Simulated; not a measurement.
Start of a relaxation of Y 2H (hh) (in a parent form that need not be the stable one):

```xyz
2
Lattice="3.5780 0.0000 0.0000 -1.7890 3.0986 0.0000 0.0000 0.0000 5.8428" Properties=species:S:1:pos:R:3 pbc="T T T"
Y      0.0000     0.0000     0.0000
Y      0.0000     2.0657     2.9214
```

All values below come from PBE (plane waves to 420 eV, PAW). Scalar-relativistic, without spin–orbit coupling. Its k-point mesh 21×21×11, Fermi–Dirac width 0.05 eV.

Held fixed: nothing of the cell; free forces relaxed under 0.01 eV/Å.

### Question
What does it relax into, and how much energy is released?

### Answer
The energy falls by 0.021 eV, and the end has space group P6_3/mmc, which the start had and the run cannot lower.

```xyz
2
Lattice="3.6566 0.0000 0.0000 -1.8283 3.1667 0.0000 0.0000 0.0000 5.6785" Properties=species:S:1:pos:R:3 pbc="T T T"
Y      0.0000     0.0000     0.0000
Y      0.0000     2.1111     2.8393
```
